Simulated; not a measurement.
A computed series for C: thickness series

Base system: C in the diamond structure (space group Fd-3m, No. 227; a = 3.560 Å). Axes: x, y, z lie along the cube axes.

Free-standing slabs (2 atom(s) a layer) normal to [110] with 15 Å of vacuum; in-plane cell held at bulk.

All numbers come from r2SCAN (plane waves to 500 eV, PAW, no SOC, no spin polarisation). The slabs' atoms are relaxed.

Notes on the quantities. excess energy per area of both faces: slab less bulk energy over the cell's area: twice a surface energy; uncertain by up to 0.3 J/m²; layer's space group: with vacuum.

| case | band gap | excess energy per area of both faces | shortest interatomic distance | layer's space group | thickness between the outermost nuclei |
|---|---|---|---|---|---|
| base | 4.36 eV | – | 1.542 Å | – | – |
| 1 layer | – | – | 1.259 Å | – | – |
| 2 layers | zero | 5.6 J/m² | 1.305 Å | Pmna (No. 53) | 0.58 Å |
| 3 layers | zero | 11.1 J/m² | 1.438 Å | Pmma (No. 51) | 2.26 Å |
| 4 layers | zero | ? | ? | Pmna (No. 53) | 3.42 Å |
| 5 layers | zero | 11.3 J/m² | 1.430 Å | Pmma (No. 51) | 4.71 Å |
| 6 layers | zero | 11.2 J/m² | 1.429 Å | Pmna (No. 53) | 5.95 Å |
| 7 layers | zero | 11.3 J/m² | 1.429 Å | Pmma (No. 51) | 7.21 Å |

Task: What belongs in the blanks?

Result: 
- 4 layers, excess energy per area of both faces: 10.7 J/m²
- 4 layers, shortest interatomic distance: 1.427 Å

Slab and bulk use different k-meshes, which limits the precision of the excess energy. Whether these cells are dynamically stable was not tested. The single layer relaxes to straight chains of evenly spaced atoms. Without spin polarisation such chains are metallic, but the k-mesh misses their band crossing, so no gap is given for them.

The program is a quantum-chemistry and plane-wave code.
